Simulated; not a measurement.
**A computed series for CsSrF3: pressure series**

The parent structure is CsSrF3 in the cubic perovskite structure (space group Pm-3m, No. 221; a = 4.765 Å; a cell from a computed database, its experimental status unchecked).

Cell and atoms are relaxed at each pressure.

All numbers come from plane-wave PAW DFT at the r2SCAN level (unnamed code 500 eV), spin-orbit coupling left out, earlier PAW set.

| variant | band gap | shortest interatomic distance | width of the top valence band | gap character |
|---|---|---|---|---|
| base | 7.17 eV | 2.382 Å | 0.21 eV | direct at Γ |
| pressure −2 GPa | (withheld) | (withheld) | 0.19 eV | (withheld) |
| pressure −1 GPa | 7.07 eV | 2.401 Å | 0.19 eV | direct at Γ |
| pressure 0.3 GPa | 7.20 eV | 2.377 Å | 0.22 eV | direct at Γ |
| pressure 0.7 GPa | 7.23 eV | 2.370 Å | 0.24 eV | direct at Γ |
| pressure 1.5 GPa | 7.30 eV | 2.358 Å | 0.27 eV | direct at Γ |
| pressure 3 GPa | 7.40 eV | 2.336 Å | 0.32 eV | direct at Γ |
| pressure 5 GPa | 7.52 eV | 2.312 Å | 0.39 eV | direct at Γ |
| pressure 7.5 GPa | 7.65 eV | 2.285 Å | 0.48 eV | direct at Γ |
| pressure 10 GPa | 7.76 eV | 2.263 Å | 0.56 eV | direct at Γ |

Problem. Complete the table.

Solution. 
- pressure −2 GPa, band gap: 6.93 eV
- pressure −2 GPa, shortest interatomic distance: 2.423 Å
- pressure −2 GPa, gap character: indirect, R → Γ

Load acts through the strain it causes; cell and atoms are relaxed under it. Stability against distortions was not tested. Competing high-pressure phases were not computed. Many cubic perovskites are stable only at high temperature; tilts and polar distortions were not tested.
